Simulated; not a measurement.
Input and output of a self-consistent single point for a (101) slab of VN (cut from a parent of space group no. 225; 24 atoms in the cell).

Method of the run: PBE, PAW files (plane waves).

```
VN
1.0
    4.06306     0.00000     0.00000
    0.00000     5.74603     0.00000
    0.00000     0.00000    21.29190
V N
12 12
Cartesian
  0.00000   2.63359   8.45840
  2.03153   1.19709   7.00001
  0.00000   5.50661   8.45840
  2.03153   4.07010   7.00001
  0.00000   5.50661  11.37509
  2.03153   4.07010   9.91681
  0.00000   2.63359  11.37509
  2.03153   1.19709   9.91681
  0.00000   2.63359  14.29189
  2.03153   1.19709  12.83350
  0.00000   5.50661  14.29189
  2.03153   4.07010  12.83350
  0.00000   4.07010   7.00001
  2.03153   5.50661   8.45840
  0.00000   1.19709   7.00001
  2.03153   2.63359   8.45840
  0.00000   1.19709   9.91681
  2.03153   2.63359  11.37509
  0.00000   4.07010   9.91681
  2.03153   5.50661  11.37509
  0.00000   4.07010  12.83350
  2.03153   5.50661  14.29189
  0.00000   1.19709  12.83350
  2.03153   2.63359  14.29189
```

Reference input (self-consistent single point, DFT, PBE, plane waves, PAW files): basis.ecutwfc = 420 eV; kpoints.mp_grid.grid = 7 5 1; hamiltonian.xc = pbe; hamiltonian.pseudopotentials = {kind: paw} (the program's default PAW files); scf.occupations.method = fermi_dirac; scf.occupations.width = 0.05 eV; efield.axis = 3; efield.dipole_correction = true. This run's input differs from it in these lines:

Input:
```diff
@@ -31,3 +31,3 @@
 basis:
-  ecutwfc: 420.0 eV
+  ecutwfc: 335.0 eV
 kpoints:
```

Log, with long lists cut:

```
SCF iter   1: F=—  HF=-39601.463707 eV  |F-HF|=—  |Δ(HF+E_count)|=         —  Δρ=1.46e-1  dr2=1.95e2  ethr=3.10e-3  p=0.000 e·Å  D=2.59e-13 V/Å  ΔV_dip=-0.00 eV  dr2_dipole=6.20e-8  V_vac-E_F(+/−)=7.60/7.60 eV  ⟨swp⟩=8.2  Hψ=7914  notcnv=0
all-band conjugate gradients solve this SCF's bands
efield: sawtooth ramp at fractional position 0.9500 (placed from the atoms, in the widest stretch of the axis that holds none …
   [... lines left out ...]
SCF 1 converged in 13 iterations: F = -39571.716503 eV  dr2 = 7.93e-8
Free energy (F): -39571.716503 eV
Internal energy: -39571.535514 eV  (E = F + TS)
E sigma→0 (E₀):  -39571.626009 eV
Entropy (-TS):   -0.180989 eV (-7.541 meV/atom)
Fermi energy:    5.514693 eV
Dipole field:    D = -0.000026 V/Å  (p = -0.000071 e·Å, saw-weighted, corrected)
Work function:   Φ+ = 3.8268 eV   Φ− = 3.8263 eV
Levels:          The Fermi level and band energies are counted from a zero that moves with the ramp; work functions are not
Vacuum region:   at the solve's end the planar-averaged density reaches 1.17e-5 e/Å³ inside the ramp window [0.9030, 0.0970] (bound 1e-5 e/Å³) …
--- Forces (eV/Å), atoms counted from 1 ---
   [... lines left out ...]
  atom  18  N      0.00000000     0.00000000    -0.24424434
  atom  19  N      0.00000000     0.00000000     0.24424624
  atom  20  N      0.00000000     0.00000000    -0.24424434
  atom  21  N      0.00000000     0.00000000     1.29550765
  atom  22  N      0.00000000     0.00000000     0.93519753
  atom  23  N      0.00000000     0.00000000     1.29550765
  atom  24  N     -0.00000000     0.00000000     0.93519753
```

The run converged in 13 iterations. Against the reference run the free energy goes up by 54.5 meV/atom and the largest force hardly changes (2.881 to 2.883 eV/Å).

The starting cell comes from a database of computed structures (which also holds hypothetical and non-ambient phases and stackings), without a prior relaxation at this level. The slab is cut from that crystal, and its faces are unrelaxed. Its lattice was rescaled in the plane by a random factor within 2.5 % of one. Spin polarisation is off, so a magnetic state, if there is one, cannot be reached. Forces in this geometry exceed 1 eV/Å. The cutoff lies below the one recommended for these files.

Cost on one core of a shared machine: roughly 40 s.
